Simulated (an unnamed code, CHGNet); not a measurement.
BaAl4 (I4/mmm, No. 139): properties by level of theory

```json
[
 {"level (code)": "CHGNet 0.3.0 (CHGNet)", "equilibrium lattice constant a (Å)": "4.590", "c axis length (Å)": "…"},
 {"level (code)": "PBE (unnamed code)", "equilibrium lattice constant a (Å)": "…", "c axis length (Å)": "11.328"},
 {"level (code)": "PBEsol+SOC (unnamed code)", "equilibrium lattice constant a (Å)": "…", "c axis length (Å)": "11.242"},
 {"level (code)": "PBE-D3(BJ) (unnamed code)", "equilibrium lattice constant a (Å)": "4.503", "c axis length (Å)": "…"},
 {"level (code)": "PBEsol-D3(BJ) (unnamed code)", "equilibrium lattice constant a (Å)": "4.445", "c axis length (Å)": "…"},
 {"level (code)": "rVV10 (unnamed code)", "equilibrium lattice constant a (Å)": "…", "c axis length (Å)": "11.324"}
]
```

Q: Fill in the missing entries.

A: 
- CHGNet 0.3.0 (CHGNet), c axis length (Å): 11.363
- PBE (unnamed code), equilibrium lattice constant a (Å): 4.570
- PBEsol+SOC (unnamed code), equilibrium lattice constant a (Å): 4.514
- PBE-D3(BJ) (unnamed code), c axis length (Å): 11.220
- PBEsol-D3(BJ) (unnamed code), c axis length (Å): 11.142
- rVV10 (unnamed code), equilibrium lattice constant a (Å): 4.578

The unnamed code's density-functional and Hartree–Fock values are scalar-relativistic unless marked +SOC, with PAW data made under PBE.

Static lattice: no zero-point or thermal effects.
